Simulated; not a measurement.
Start of a relaxation of silicene on silicene (facing Si atop Si, held by symmetry; silicene a predicted or substrate-bound sheet, here free):

```
CELL_PARAMETERS angstrom
      3.84708     0.00000     0.00000
     -1.92354     3.33167     0.00000
      0.00000     0.00000    22.23000
ATOMIC_POSITIONS crystal
  Si 0.33333 0.66667 0.40486
  Si 0.66667 0.33333 0.42465
  Si 0.66667 0.33333 0.57535
  Si 0.00000 0.00000 0.59514
```

The numbers are results of PBE (plane waves to 420 eV, PAW), not measurements. No spin–orbit coupling. Its k-point mesh 12×12×1, Fermi–Dirac width 0.05 eV. A dipole correction is on.

No dispersion term is used. Held fixed: the whole cell; free forces relaxed under 0.012 eV/Å.

Problem. What does it relax into, and how much energy is released?

Solution. The energy falls by 0.340 eV, and the end has space group P-3m1, which the start had and the run cannot lower; the largest move of an atom within the cell is 0.412 Å (Si2 and Si3, towards each other).

```
CELL_PARAMETERS angstrom
      3.84708     0.00000     0.00000
     -1.92354     3.33167     0.00000
      0.00000     0.00000    22.23000
ATOMIC_POSITIONS crystal
  Si 0.33333 0.66667 0.41297
  Si 0.66667 0.33333 0.44318
  Si 0.66667 0.33333 0.55681
  Si 0.00000 0.00000 0.58703
```
